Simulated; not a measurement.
Take CsPbCl$_{3}$ in the cubic perovskite structure (space group Pm-3m, No. 221; a = 5.6188 Å) as the base.

Levels (PAW): PBEsol (420 eV, no SOC); r2SCAN (500 eV, spin-orbit coupling left out); HSE06 (420 eV, no spin-orbit coupling).

One geometry, relaxed with PBEsol, under each level:

```json
[
 {"level": "PBEsol", "band gap": "1.83 eV", "lowest conduction level above the VBM at special points": "R 1.83 eV; M 2.43 eV; X 2.93 eV; Γ 3.24 eV", "pressure": "0.00 GPa"},
 {"level": "r2SCAN", "band gap": "(withheld)", "lowest conduction level above the VBM at special points": "(withheld)", "pressure": "(withheld)"},
 {"level": "HSE06", "band gap": "2.64 eV", "lowest conduction level above the VBM at special points": "R 2.64 eV; M 3.24 eV; X 3.77 eV; Γ 4.09 eV", "pressure": "–"}
]
```

Problem. Give the withheld r2SCAN results.

Solution. 
- r2SCAN, band gap: 2.33 eV
- r2SCAN, lowest conduction level above the VBM at special points: R 2.33 eV; M 2.91 eV; X 3.43 eV; Γ 3.83 eV
- r2SCAN, pressure: 0.77 GPa

Single points use the geometry relaxed with PBEsol. Their cutoffs differ, which shifts pressures a little. HSE06 gaps are upper bounds (no full band path). Spin-orbit coupling, missing from the scalar runs, can matter with Pb. Stability against distortions was not tested. Many cubic perovskites are stable only at high temperature; tilts and polar distortions were not tested. This is not the structure that CsPbCl3 has at room temperature and ambient pressure.
